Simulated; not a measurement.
## (SrTiO3)1/(BaTiO3)3 cubic perovskite (001) superlattice on BaTiO3 (BaTiO3 held in this type, which need not be the stable form; untilted and non-polar, as the cell's symmetry holds it, where a distortion can lie lower)

A (001) superlattice of 1 unit cells of SrTiO3 and 3 of BaTiO3 (both in the cubic perovskite type), in-plane lattice that of BaTiO3; the cell holds Sr1O12Ti4Ba3 (BaTiO3 held in this type, which need not be the stable form; untilted and non-polar, as the cell's symmetry holds it, where a distortion can lie lower).

The numbers are results of PBE (plane waves to 420 eV, PAW), not measurements. No spin–orbit coupling; the runs are not spin-polarised; PBE gaps are too small against experiment. Its k-point mesh 6×6×2, Fermi–Dirac width 0.01 eV.

The period is 15.94 Å and the in-plane lattice vector is 4.019 Å. The strain of bulk SrTiO3 held on this lattice, in plane and along the normal is +2.10 %, then -1.23 % and the PBE gap of the superlattice over the mesh and listed points off it is 1.77 eV.

```
CELL_PARAMETERS angstrom
      4.01929     0.00000     0.00000
      0.00000     4.01929     0.00000
      0.00000     0.00000    15.93752
ATOMIC_POSITIONS crystal
  Sr 0.00000 0.00000 0.00000
  O  0.50000 0.50000 0.00000
  Ti 0.50000 0.50000 0.12158
  O  0.50000 0.00000 0.11995
  O  0.00000 0.50000 0.11995
  Ba 0.00000 0.00000 0.24765
  O  0.50000 0.50000 0.24802
  Ti 0.50000 0.50000 0.37387
  O  0.50000 0.00000 0.37381
  O  0.00000 0.50000 0.37381
  Ba 0.00000 0.00000 0.50000
  O  0.50000 0.50000 0.50000
  Ti 0.50000 0.50000 0.62613
  O  0.50000 0.00000 0.62619
  O  0.00000 0.50000 0.62619
  Ba 0.00000 0.00000 0.75235
  O  0.50000 0.50000 0.75198
  Ti 0.50000 0.50000 0.87842
  O  0.50000 0.00000 0.88005
  O  0.00000 0.50000 0.88005
```
